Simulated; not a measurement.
One structure in several materials: [110] wire, bare, 7 atoms a period. Model cells with vacuum, each cut from its own PBE crystal and relaxed in the symmetry of the start. Spin was allowed only where a name says so.

Candidates: Pb (fcc); Ca (fcc); Au (fcc); Ag (fcc). Spin-orbit coupling is left out.

Problem. Rank these by work function (lowest first), as PBE gives it.

Solution. Ca (fcc) (2.7 eV), Pb (fcc) (3.5 eV), Ag (fcc) (4.3 eV), Au (fcc) (5.2 eV)
